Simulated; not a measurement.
The parent structure is NiO in the rock salt structure (space group Fm-3m, No. 225; a = 4.213 Å; ferromagnetic; relaxed with 0.1 eV smearing). Axes: x, y, z lie along the cube axes.

Calculations: PBE (PAW; 420 eV plane waves; scalar-relativistic without spin-orbit coupling).

Base values:

The pressure is 0.0 GPa and the magnetic state comes out as ferromagnetic. The shortest interatomic distance is 2.107 Å.

The change: the symmetric strain tensor [0.0077 -0.0080 0.0148; -0.0080 -0.0025 0.0047; 0.0148 0.0047 0.0240]; the atoms relax in the strained cell.

Predict the new energy relative to the base.

The energy rises by 6.8 meV/atom.

What happens to the pressure?

The pressure (mean of the normal stresses, compression positive) goes from zero to -4.6 GPa.

Estimate the effect on the magnetic state.

The magnetic state remains ferromagnetic.

How does this affect the shortest interatomic distance?

The shortest interatomic distance drops by 0.0052 Å (2.107 Å → 2.101 Å).

Whether these cells are dynamically stable was not tested. No Hubbard U is applied and the magnetic state is the run's own (NiO ferromagnetic); other magnetic orders, which need larger cells, were not tried and can change the gap. In its common phase, real NiO is an antiferromagnetic insulator at low temperature.
